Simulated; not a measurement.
Impurities on the Al site of zinc-blende AlP. The bounds on chemical potentials count only the phases computed here; "not settled" covers levels within 0.1 eV of a band edge and carriers that are partly localised.

Computed with PBE, PAW (plane waves to 420 eV). Cell and caveats: 64-site cell; 2×2×2 shifted k-points; host gap 1.63 eV; charged states image-corrected; no spin–orbit coupling; no Hubbard U; finite-size errors of tenths of an eV; flagged in the runs: for some of the defects a doubtful potential alignment.

```tsv
impurity	neighbours in the neutral state (Å)	moment (μB)	E_f of the neutral state (eV; limit and bounding phases)	levels above the VBM (eV)
Mg	P 2.50, P 2.50, P 2.50, P 2.51	1.0	–	not settled
Fe	P 2.35, P 2.35, P 2.35, P 2.35	5.0	2.91 (Al-rich, AlFe (Pm-3m))	(+1/0) 0.16; (0/−1) 1.00
Be	P 2.23, P 2.23, P 2.23, P 2.24	fractional	–	shallow acceptor
Ti	P 2.43, P 2.44, P 2.44, P 2.44	1.0	2.59 (Al-rich, TiAl3 (I4/mmm))	(+1/0) 0.97; (0/−1) not settled
In	P 2.53, P 2.53, P 2.53, P 2.53	not spin-polarised	0.13 (P-rich, zinc-blende InP)	none in the gap
Cd	P 2.53, P 2.53, P 2.54, P 2.54	1.0	–	not settled
Sn	P 2.56, P 2.56, P 2.56, P 2.56	0.9	–	shallow donor
```

Deep levels: Fe, Ti. Shallow donors: Sn. Shallow acceptors: Be. No level in the gap: In. Not decided here: Mg, Cd and the (0/−1) level of Ti.
